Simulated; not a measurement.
## A computed series for Cd: pressure series

The parent structure is Cd in the hcp (Mg type) structure (space group P6_3/mmc, No. 194; a = 3.0159 Å, c = 5.8216 Å).

Cell and atoms are relaxed at each pressure.

Method: PBE, PAW, 420 eV (without spin-orbit coupling), earlier PAW set.

Notes on the quantities. enthalpy: H = E + PV relative to the base's energy.

```tsv
variant	c/a ratio	enthalpy	density
base	1.930	–	8.14 g/cm³
pressure −2 GPa	1.997	-0.29 eV/atom	7.64 g/cm³
pressure −1 GPa	1.960	-0.15 eV/atom	7.91 g/cm³
pressure 0.9 GPa	1.901	+0.13 eV/atom	8.32 g/cm³
pressure 2.1 GPa	1.839	+0.29 eV/atom	8.56 g/cm³
pressure 4.5 GPa	1.815	+0.61 eV/atom	8.92 g/cm³
pressure 9 GPa	___	+1.18 eV/atom	___
pressure 15 GPa	1.714	+1.90 eV/atom	10.05 g/cm³
pressure 22.5 GPa	1.671	+2.74 eV/atom	10.64 g/cm³
pressure 30 GPa	1.660	+3.55 eV/atom	11.11 g/cm³
```

Problem. Fill in the withheld entries from the trend.

Solution. 
- pressure 9 GPa, c/a ratio: 1.792
- pressure 9 GPa, density: 9.45 g/cm³

Load acts through the strain it causes; cell and atoms are relaxed under it. Whether these cells are dynamically stable was not tested. Competing high-pressure phases were not computed.
